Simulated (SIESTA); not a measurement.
## SIESTA run on Cl (P1, 4 atoms in the cell): self-consistent single point

Method: GGA PBE, numerical atomic orbitals TZP, PseudoDojo PBE standard norm-conserving potentials (rewritten from UPF to PSML) in SIESTA 5.4.2.

Input as run:

```
# files in the folder: Cl.psml (PseudoDojo PBE standard)
SystemName  Cl
SystemLabel Cl

NumberOfAtoms                4
NumberOfSpecies              1
%block ChemicalSpeciesLabel
  1 17 Cl
%endblock ChemicalSpeciesLabel
LatticeConstant              1.0 Bohr
%block LatticeVectors
     4.232986519   -5.895945509   -0.000000000
     4.232986519    5.895945509    0.000000000
     0.000000000    0.000000000   15.609137789
%endblock LatticeVectors
AtomicCoordinatesFormat      Ang
%block AtomicCoordinatesAndAtomicSpecies
     3.936737280    0.008873280    7.429324840  1
     2.773944320   -0.008068320    3.285150680  1
     1.701622720   -0.010168080    4.979491440  1
     0.547700160    0.009363120    0.826033040  1
%endblock AtomicCoordinatesAndAtomicSpecies

XC.functional                GGA
XC.authors                   PBE
PAO.BasisSize                TZP
PAO.EnergyShift              0.005 Ry
MeshCutoff                   300 Ry
%block kgrid.MonkhorstPack
    7   0   0  0.0
    0   7   0  0.0
    0   0   3  0.0
%endblock kgrid.MonkhorstPack
OccupationFunction           FD
ElectronicTemperature        232.09 K

MaxSCFIterations             150
SCF.Mixer.Method             Broyden
SCF.Mixer.Weight             0.25
SCF.Mixer.History            6
SCF.DM.Tolerance             1.0E-04
Diag.ParallelOverK           true
WriteForces                  true
```

The program printed (abridged):

```
reinit: Reading from file input.fdf

reinit: System Name: Cl
reinit: System Label: Cl

coor:   Atomic-coordinates input format  =     Cartesian coordinates
coor:                                          (in Angstroms)

siesta: Atomic coordinates (Bohr) and species
siesta:      7.43936   0.01677  14.03939  1        1
siesta:      5.24200  -0.01525   6.20804  1        2
siesta:      3.21560  -0.01921   9.40988  1        3
siesta:      1.03500   0.01769   1.56098  1        4

siesta: System type = bulk

initatomlists: Number of atoms, orbitals, and projectors:      4    68    72

siesta: ******************** Simulation parameters ****************************
redata: Spin configuration                          = none
redata: Time-Reversal Symmetry                      = T
redata: Number of Atomic Species                    =        1
redata: Mesh Cutoff                                 =   300.0000 Ry
redata: Net charge of the system                    =     0.0000 |e|
redata: Min. number of SCF Iter                     =        0
redata: Max. number of SCF Iter                     =      150
redata: SCF convergence failure will abort job
redata: SCF mix quantity                            = Hamiltonian
redata: Mix DM or H after convergence               =   F
redata: Recompute H after scf cycle                 =   F
redata: Mix DM in first SCF step                    =   T
redata: No kicks to SCF
redata: DM Mixing Weight for Kicks                  =     0.5000
redata: Require Harris convergence for SCF          =   F
redata: Harris energy tolerance for SCF             =     0.000100 eV
redata: Require DM convergence for SCF              =   T
redata: DM tolerance for SCF                        =     0.000100
redata: Require EDM convergence for SCF             =   F
redata: EDM tolerance for SCF                       =     0.001000 eV
redata: Require H convergence for SCF               =   T
redata: Hamiltonian tolerance for SCF               =     0.001000 eV
redata: Require (free) Energy convergence for SCF   =   F
redata: (free) Energy tolerance for SCF             =     0.000100 eV
redata: Using DFT-D3 dispersion                     =   F
redata: Using Saved Data (generic)                  =   F
redata: Method of Calculation                       = Diagonalization
redata: Electronic Temperature                      =   232.0900 K
redata: Number of TDED substeps                     =        3
redata: Dynamics option                             = Single-point calculation
redata: Save all siesta data in one NC              =   F
redata: ***********************************************************************

%block SCF.Mixers
  Broyden
%endblock SCF.Mixers

%block SCF.Mixer.Broyden
  # Mixing method
  method broyden

  # Mixing options
  weight 0.2500
  weight.linear 0.2500
  weight.prime 0.2500
  history 6
%endblock SCF.Mixer.Broyden

DM_history_depth set to one: no extrapolation allowed by default for geometry relaxation
Size of DM history Fstack: 1
Total number of electrons:    28.000000
Total ionic charge:    28.000000

* ProcessorY, Blocksize:    1  64

* Orbital distribution balance (max,min):    68    68

 Kpoints in:           84 . Kpoints trimmed:           74

siesta: k-grid: Number of k-points = 74
siesta: k-points from Monkhorst-Pack grid
siesta: k-cutoff (effective) =    12.390 Ang
siesta: k-point supercell and displacements
siesta: k-grid:     7     0     0      0.000
siesta: k-grid:     0     7     0      0.000
siesta: k-grid:     0     0     3      0.000

diag: Algorithm                                     = D&C
diag: Parallel over k                               =   F
diag: Use parallel 2D distribution                  =   F
diag: Parallel block-size                           = 64
diag: Parallel distribution                         =     1 x     1
diag: Used triangular part                          = Lower
diag: Absolute tolerance                            =  0.100E-15
diag: Orthogonalization factor                      =  0.100E-05
diag: Memory factor                                 =  1.0000

superc: Internal auxiliary supercell:     5 x     5 x     3  =      75
superc: Number of atoms, orbitals, and projectors:    300   5100   5400

                        Single-point calculation

superc: Internal auxiliary supercell:     5 x     5 x     3  =      75
superc: Number of atoms, orbitals, and projectors:    300   5100   5400

outcell: Unit cell vectors (Ang):
        2.240000   -3.120000   -0.000000
        2.240000    3.120000    0.000000
        0.000000    0.000000    8.260000

outcell: Cell vector modules (Ang)   :    3.840833    3.840833    8.260000
outcell: Cell angles (23,13,12) (deg):     90.0000     90.0000    108.6472
outcell: Cell volume (Ang**3)        :    115.4550
new_DM -- step:     1
Initializing Density Matrix...

Attempting to read DM from file... Failed...
DM filled with atomic data:

InitMesh: MESH = 40 x 40 x 90 = 144000
InitMesh: Mesh cutoff (required, used) =   300.000   328.116 Ry

stepf: Fermi-Dirac step function

        iscf     Eharris(eV)        E_KS(eV)     FreeEng(eV)     dDmax    Ef(eV) dHmax(eV)
   scf:    1    -1778.639628    -1783.119394    -1783.119394  0.715497 -5.145359  1.371116
   scf:    2    -1783.529216    -1783.342301    -1783.342301  0.044860 -5.469607  0.818070
   scf:    3    -1783.501938    -1783.438209    -1783.438209  0.049186 -5.861171  0.156598
   scf:    4    -1783.458867    -1783.449799    -1783.449799  0.014382 -5.933162  0.032762
   scf:    5    -1783.450395    -1783.450132    -1783.450132  0.003878 -5.934129  0.007841
   scf:    6    -1783.450160    -1783.450147    -1783.450147  0.000823 -5.934240  0.001664
   scf:    7    -1783.450150    -1783.450149    -1783.450149  0.000231 -5.934163  0.000603
   scf:    8    -1783.450149    -1783.450149    -1783.450149  0.000125 -5.934126  0.000219
   scf:    9    -1783.450149    -1783.450149    -1783.450149  0.000050 -5.934122  0.000161

SCF Convergence by DM+H criterion
max |DM_out - DM_in|         :     0.0000503151
max |H_out - H_in|      (eV) :     0.0001605354
SCF cycle converged after 9 iterations

Using DM_out to compute the final energy and forces

siesta: E_KS(eV) =            -1783.4501

siesta: E_KS - E_eggbox =     -1783.4501

siesta: Atomic forces (eV/Ang):
     1   -0.658264   -0.003345   -1.149885
     2    0.434176    0.002821   -0.766043
     3   -0.434784    0.003040    0.763444
     4    0.659098   -0.002815    1.152486
   Tot    0.000226   -0.000299    0.000002
   Max    1.152486
   Res    0.649707    sqrt( Sum f_i^2 / 3N )
   Max    1.152486    constrained

Stress tensor Voigt[x,y,z,yz,xz,xy] (kbar):       -4.04        4.26      -24.55        0.01       -5.69       -0.02
(Free)E + p*V (eV/cell)    -1782.8657
Target enthalpy (eV/cell)    -1783.4501

siesta: Program's energy decomposition (eV):
siesta: Ebs     =      -343.189050
siesta: Eions   =      3151.122222
siesta: Ena     =       989.764475
siesta: Ekin    =       607.353901
siesta: Enl     =       242.951822
siesta: Eso     =         0.000000
siesta: Edftu   =         0.000000
siesta: DEna    =        11.884936
siesta: DUscf   =         1.472758
siesta: DUext   =         0.000000
siesta: Ex      =      -448.877348
siesta: Ec      =       -36.878472
siesta: Exc     =      -485.755820
siesta: Eharris =     -1783.450149
siesta: Etot    =     -1783.450149
siesta: FreeEng =     -1783.450149

siesta: Atomic forces (eV/Ang):
siesta:      1   -0.658264   -0.003345   -1.149885
siesta:      2    0.434176    0.002821   -0.766043
siesta:      3   -0.434784    0.003040    0.763444
siesta:      4    0.659098   -0.002815    1.152486
siesta: ----------------------------------------
siesta:    Tot    0.000226   -0.000299    0.000002

siesta: Stress tensor (static) (eV/Ang**3):
siesta:    -0.002523   -0.000011   -0.003549
siesta:    -0.000011    0.002660    0.000004
siesta:    -0.003549    0.000004   -0.015324

siesta: Cell volume =        115.454976 Ang**3

siesta: Pressure (static):
siesta:                Solid            Molecule  Units
siesta:           0.00005513          0.00030897  Ry/Bohr**3
siesta:           0.00506218          0.02836821  eV/Ang**3
siesta:           8.11051152         45.45087684  kBar
```

The run converged in 9 iterations.

The starting cell has typed, rounded lattice constants, without a prior relaxation at this level. Its atoms were displaced at random from the sites of space group no. 64. Values carry the incompleteness of an atom-centred basis. Forces in this geometry exceed 1 eV/Å.
